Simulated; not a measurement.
We consider tetragonal perovskite PbTiO3, described by PBE-D4 (plane waves, PAW).

Run with plane-wave cutoff 520 eV, 10×10×8 k mesh (along the axes of the cell as run), Fermi–Dirac smearing 0.01 eV, no spin polarisation, scalar-relativistic PAW data made under PBE.

Computed at the level's own relaxed cell.

Estimate the bulk modulus, lattice constant a and c axis length that the calculation returns.


bulk modulus: 38.6 GPa
lattice constant a: 3.851 Å
c axis length: 4.496 Å

Measured, for comparison: lattice constant a 3.88 Å, lattice parameter c 4.155 Å (0 K, extrapolated to 0 K; as tabulated in Zhang et al. (2017), arXiv:1702.04817). Computed (rounded) less measured: lattice constant a -0.7 %, lattice parameter c +8.2 %.

Note: the bulk modulus comes from volumes at which shape and atoms were relaxed.

Spin–orbit coupling is not included; it can shift volumes and moduli of such heavy elements.

The computed numbers hold no vibrational or temperature effects.
